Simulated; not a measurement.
The reference is ZnO in the wurtzite structure (space group P6_3mc, No. 186; a = 3.235 Å, c = 5.211 Å). Axes: x lies along a and z along c of the hexagonal cell.

Calculations: unnamed code, r2SCAN, PAW, cutoff 500 eV, no spin-orbit coupling, earlier PAW set.

For the base:

| Property | Value |
|---|---|
| Electron mass | 0.19 mₑ (at Γ) |
| Valence-band top at Γ | 0.00, 0.00, -0.10 eV |

One thing is altered: uniaxial strain ε_xx = +4.45 %, all other strain components held at zero; the atoms relax in the strained cell.

Predict the new stress, electron mass, valence-band top at Γ and largest internal atomic displacement.

The stress (xx, yy, zz, yz, xz, xy; compression positive) is (-8.82, -5.04, -4.42, 0.00, 0.00, 0.00) GPa; the electron mass (principal values) becomes 0.18 mₑ (at Γ) (base: 0.19 mₑ (at Γ)); the valence-band top at Γ (three highest levels, from the VBM) changes from 0.00, 0.00, -0.10 eV to 0.00, -0.10, -0.11 eV; the largest internal atomic displacement amounts to 0.030 Å.

The levels and masses belong to the bands next to the band gap. Effective masses come from finite differences of ±0.01 Å⁻¹. One number stands for values within 4 % of each other. No phonon test of stability was made.
